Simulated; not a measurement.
## O on the 1x1 (110) surface of rutile TiO2 (cut with top plane O), one in a 2x1 cell, started at the site 'top O'

Host crystal: rutile TiO2, with a band gap (PBE, scalar-relativistic without spin-orbit coupling).

These are PBE (plane waves to 420 eV, PAW) values and carry that method's errors.

Set-up: 49 atoms, 12.7 Å thick at the start under the adsorbate; mesh 4x3x1; 0.01 eV smearing; dipole correction on; 24 atoms held, the rest relaxed; symmetry of the start imposed; spin-polarised, no spin-orbit, no U, no dispersion correction. The starting moment vanished. At the end it is bonded to O. In PBE this state lies 1.36 eV over the lowest of the starts that converged ('over O at depth 1.2 Å', where the adsorbate paired with a surface O atom).

- energy of the end state, in which the adsorbate paired with a surface O atom, against ½ O2(g): 2.47 eV
- change of the step from the bottom to the top vacuum level, against the clean slab: 1.40 eV
- energy released by relaxation: 0.27 eV
- height of the binding atom over the mean of the host atoms within 0.3 Å of the top one: 1.380 Å
- magnetic moment of the cell: 0.00 μB
- largest move of a host atom: 0.10 Å

A negative adsorption energy means that the adsorbate is more stable on the surface than in its reference.
